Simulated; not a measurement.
We consider antifluorite Li₂Te, described by BLYP (plane waves, PAW).

Input:

Input:
```yaml
crystal:
  lattice:
    - [0.0, 3.3681981354, 3.3681981354]
    - [3.3681981354, 0.0, 3.3681981354]
    - [3.3681981354, 3.3681981354, 0.0]
  atoms:
    - { symbol: Li, position: [0.25, 0.25, 0.25] }
    - { symbol: Li, position: [0.75, 0.75, 0.75] }
    - { symbol: Te, position: [0.0, 0.0, 0.0] }
basis:
  ecutwfc: 520
  ecutrho_ratio: 4
  xc_grid: 2
kpoints:
  mp_grid: { grid: [10, 10, 10] }
hamiltonian:
  xc: blyp
  dispersion: none
  pseudopotentials: { kind: paw }
scf:
  occupations: { method: fermi_dirac, width: 0.01 }
  convergence: { dr2_threshold: 0.0000000003 }
output:
  forces: true
  stress: true
  eigenvalues: true
```

How many irreducible k-points, plane waves at Γ does the program set up, and what pressure does the run end with?

47 irreducible k-points, 2085 plane waves at Γ; P = -1.24 GPa, so the cell is stretched on average and its volume would shrink at this level.

From the output:

```
Crystal: 3 atoms, lattice volume = 76.423 Å³
Basis set: ecut = 520 eV, 2085 PW (Γ), exchange–correlation on 72×72×72 points (8 copies of the dense FFT grid, shifted against one another)
Bands: 15, of which v1, the nominal top of the filled ones, is band 11 counted from 1 (10 counted from 0)
Symmetry: 48 space group operations
Space group: Fm-3m (ITA 225), of the structure as read, at distance tolerance 4.2e-5 Å
k-points: 47 of 1000
Functional: x = b88, c = lyp
SCF iter   1: F=—  HF=-7410.607485 eV  |F-HF|=—  |Δ(HF+E_count)|=         —  Δρ=3.41e-3  dr2=1.51e-2
SCF iter   2: F=—  HF=-7410.602314 eV  |F-HF|=—  |Δ(HF+E_count)|=   5.17e-3  Δρ=1.06e-3  dr2=5.63e-4
  ...
SCF iter   6: F=—  HF=-7410.601894 eV  |F-HF|=—  |Δ(HF+E_count)|=   1.26e-6  Δρ=1.11e-6  dr2=9.44e-10
SCF iter   7: F=-7410.601894 eV  HF=-7410.601894 eV  |F-HF|=5.46e-12  |Δ(HF+E_count)|=   1.17e-9  Δρ=9.73e-8  dr2=5.16e-12
SCF 1 converged in 7 iterations: F = -7410.601894 eV  dr2 = 5.16e-12
SCF converged after 7 iterations
Free energy (F): -7410.601894 eV
Internal energy: -7410.601894 eV  (E = F + TS)
E sigma→0 (E₀):  -7410.601894 eV
Fermi energy:    4.760456 eV
--- Forces (eV/Å), atoms counted from 1 ---
  atom   1  Li    -0.00000000    -0.00000000     0.00000000
  atom   2  Li     0.00000000     0.00000000     0.00000000
  atom   3  Te    -0.00000000    -0.00000000    -0.00000000
--- Stress (GPa, compression-positive) ---
       -1.236010       0.000000      -0.000000
       -0.000000      -1.236010      -0.000000
       -0.000000      -0.000000      -1.236010
  P = ⅓ Tr σ = -1.2360 GPa (-12.360 kbar)
```

The cell is one volume of an energy–volume scan, off the minimum.

The PAW data were made under PBE.

Note: the volume was set for the scan and is larger than BLYP's equilibrium one, as the negative pressure shows, so it isn't a prediction of the level.
